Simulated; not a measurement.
Start of a relaxation of (Ga,In)As alloy cell Ga10In17As27 (zinc blende start), prepared with a machine-learned potential:

```yaml
crystal:
  lattice:
    - [0.00014, 9.04615, 9.04622]
    - [9.04629, 0.00007, 9.04629]
    - [9.04634, 9.04627, 0.00002]
  atoms:
    - { symbol: In, position: [0.99800, 0.00272, 0.00285] }
    - { symbol: Ga, position: [0.99930, 0.00054, 0.33318] }
    - { symbol: In, position: [0.00522, 0.00006, 0.66098] }
    - { symbol: Ga, position: [0.99706, 0.33454, 0.00096] }
    - { symbol: Ga, position: [0.00402, 0.33187, 0.33168] }
    - { symbol: In, position: [0.00252, 0.33535, 0.66479] }
    - { symbol: In, position: [0.00099, 0.66214, 0.00137] }
    - { symbol: In, position: [0.00276, 0.66466, 0.33510] }
    - { symbol: Ga, position: [0.99839, 0.66573, 0.66606] }
    - { symbol: In, position: [0.32908, 0.99636, 0.00100] }
    - { symbol: In, position: [0.32903, 0.00702, 0.33876] }
    - { symbol: Ga, position: [0.33658, 0.99929, 0.66174] }
    - { symbol: In, position: [0.32865, 0.33906, 0.00716] }
    - { symbol: Ga, position: [0.33515, 0.33065, 0.33048] }
    - { symbol: In, position: [0.32750, 0.33317, 0.66629] }
    - { symbol: Ga, position: [0.33799, 0.66260, 0.00046] }
    - { symbol: In, position: [0.32939, 0.66728, 0.32939] }
    - { symbol: In, position: [0.33095, 0.67081, 0.67089] }
    - { symbol: In, position: [0.66985, 0.99844, 0.00467] }
    - { symbol: Ga, position: [0.66305, 0.00481, 0.33330] }
    - { symbol: In, position: [0.66834, 0.99511, 0.66256] }
    - { symbol: Ga, position: [0.66392, 0.33485, 0.00490] }
    - { symbol: In, position: [0.67072, 0.33100, 0.32657] }
    - { symbol: In, position: [0.67001, 0.33594, 0.66452] }
    - { symbol: Ga, position: [0.66688, 0.66253, 0.99880] }
    - { symbol: In, position: [0.67095, 0.66593, 0.33127] }
    - { symbol: In, position: [0.66420, 0.66922, 0.67035] }
    - { symbol: As, position: [0.07335, 0.09276, 0.09205] }
    - { symbol: As, position: [0.07459, 0.09205, 0.40700] }
    - { symbol: As, position: [0.09654, 0.07953, 0.74586] }
    - { symbol: As, position: [0.07388, 0.40783, 0.09194] }
    - { symbol: As, position: [0.09262, 0.40777, 0.40776] }
    - { symbol: As, position: [0.07322, 0.42500, 0.75964] }
    - { symbol: As, position: [0.09700, 0.74552, 0.07912] }
    - { symbol: As, position: [0.07394, 0.75907, 0.42514] }
    - { symbol: As, position: [0.07798, 0.74538, 0.74614] }
    - { symbol: As, position: [0.41490, 0.08375, 0.08417] }
    - { symbol: As, position: [0.42112, 0.08827, 0.42052] }
    - { symbol: As, position: [0.41269, 0.07815, 0.74562] }
    - { symbol: As, position: [0.42108, 0.42088, 0.08814] }
    - { symbol: As, position: [0.41321, 0.41199, 0.41082] }
    - { symbol: As, position: [0.41537, 0.41634, 0.75117] }
    - { symbol: As, position: [0.42618, 0.74047, 0.07432] }
    - { symbol: As, position: [0.41586, 0.75082, 0.41587] }
    - { symbol: As, position: [0.40906, 0.75873, 0.75940] }
    - { symbol: As, position: [0.74152, 0.09348, 0.09285] }
    - { symbol: As, position: [0.75892, 0.07528, 0.40707] }
    - { symbol: As, position: [0.75070, 0.08196, 0.74943] }
    - { symbol: As, position: [0.75418, 0.42019, 0.07137] }
    - { symbol: As, position: [0.76423, 0.41147, 0.41023] }
    - { symbol: As, position: [0.74651, 0.41317, 0.76474] }
    - { symbol: As, position: [0.74604, 0.74403, 0.07805] }
    - { symbol: As, position: [0.74630, 0.76399, 0.41287] }
    - { symbol: As, position: [0.75854, 0.74043, 0.75864] }
```

Computed with PBE (plane waves to 420 eV, PAW). Spin–orbit coupling is left out. Its k-point mesh 2×2×2 shifted by 0.5, 0.5, 0.5, Fermi–Dirac width 0.01 eV.

Held fixed: nothing of the cell; free forces relaxed under 0.03 eV/Å.

### Question
What does it relax into, and how much energy is released?

### Answer
The energy falls by 0.135 eV, and the end has space group P1.

```yaml
crystal:
  lattice:
    - [-0.02007, 9.02133, 9.01682]
    - [9.04002, -0.01877, 9.01551]
    - [9.04060, 9.02060, -0.01934]
  atoms:
    - { symbol: In, position: [0.99983, 0.00182, 0.00174] }
    - { symbol: Ga, position: [0.99703, 0.00233, 0.33327] }
    - { symbol: In, position: [0.00228, 0.00008, 0.66223] }
    - { symbol: Ga, position: [0.99534, 0.33561, 0.00219] }
    - { symbol: Ga, position: [0.00166, 0.33101, 0.33107] }
    - { symbol: In, position: [0.00233, 0.33322, 0.66616] }
    - { symbol: In, position: [0.00013, 0.66255, 0.00033] }
    - { symbol: In, position: [0.00232, 0.66624, 0.33320] }
    - { symbol: Ga, position: [0.99796, 0.66671, 0.66906] }
    - { symbol: In, position: [0.33051, 0.99762, 0.00017] }
    - { symbol: In, position: [0.33079, 0.00399, 0.33583] }
    - { symbol: Ga, position: [0.33555, 0.99989, 0.66485] }
    - { symbol: In, position: [0.33089, 0.33576, 0.00398] }
    - { symbol: Ga, position: [0.33545, 0.33138, 0.33130] }
    - { symbol: In, position: [0.32870, 0.33330, 0.66679] }
    - { symbol: Ga, position: [0.33797, 0.66483, 0.99968] }
    - { symbol: In, position: [0.33066, 0.66700, 0.33095] }
    - { symbol: In, position: [0.33170, 0.66842, 0.66882] }
    - { symbol: In, position: [0.66699, 0.99945, 0.00270] }
    - { symbol: Ga, position: [0.66457, 0.00438, 0.33303] }
    - { symbol: In, position: [0.66846, 0.99586, 0.66470] }
    - { symbol: Ga, position: [0.66454, 0.33533, 0.00406] }
    - { symbol: In, position: [0.67007, 0.33168, 0.32794] }
    - { symbol: In, position: [0.66890, 0.33365, 0.66648] }
    - { symbol: Ga, position: [0.66918, 0.66229, 0.99735] }
    - { symbol: In, position: [0.66903, 0.66651, 0.33102] }
    - { symbol: In, position: [0.66473, 0.66875, 0.66976] }
    - { symbol: As, position: [0.07488, 0.09202, 0.09151] }
    - { symbol: As, position: [0.07515, 0.09122, 0.40830] }
    - { symbol: As, position: [0.09603, 0.07883, 0.74574] }
    - { symbol: As, position: [0.07525, 0.40849, 0.09134] }
    - { symbol: As, position: [0.09185, 0.40802, 0.40805] }
    - { symbol: As, position: [0.07473, 0.42499, 0.75867] }
    - { symbol: As, position: [0.09653, 0.74573, 0.07867] }
    - { symbol: As, position: [0.07485, 0.75846, 0.42522] }
    - { symbol: As, position: [0.07920, 0.74630, 0.74651] }
    - { symbol: As, position: [0.41575, 0.08340, 0.08359] }
    - { symbol: As, position: [0.42094, 0.08730, 0.42051] }
    - { symbol: As, position: [0.41320, 0.07915, 0.74606] }
    - { symbol: As, position: [0.42102, 0.42049, 0.08723] }
    - { symbol: As, position: [0.41282, 0.41260, 0.41259] }
    - { symbol: As, position: [0.41652, 0.41624, 0.75047] }
    - { symbol: As, position: [0.42583, 0.74180, 0.07489] }
    - { symbol: As, position: [0.41642, 0.75035, 0.41647] }
    - { symbol: As, position: [0.40922, 0.75804, 0.75777] }
    - { symbol: As, position: [0.74184, 0.09205, 0.09161] }
    - { symbol: As, position: [0.75715, 0.07607, 0.40919] }
    - { symbol: As, position: [0.75020, 0.08254, 0.75051] }
    - { symbol: As, position: [0.75353, 0.42056, 0.07222] }
    - { symbol: As, position: [0.76252, 0.41249, 0.41261] }
    - { symbol: As, position: [0.74641, 0.41281, 0.76297] }
    - { symbol: As, position: [0.74602, 0.74557, 0.07848] }
    - { symbol: As, position: [0.74611, 0.76287, 0.41237] }
    - { symbol: As, position: [0.75842, 0.74193, 0.75776] }
```
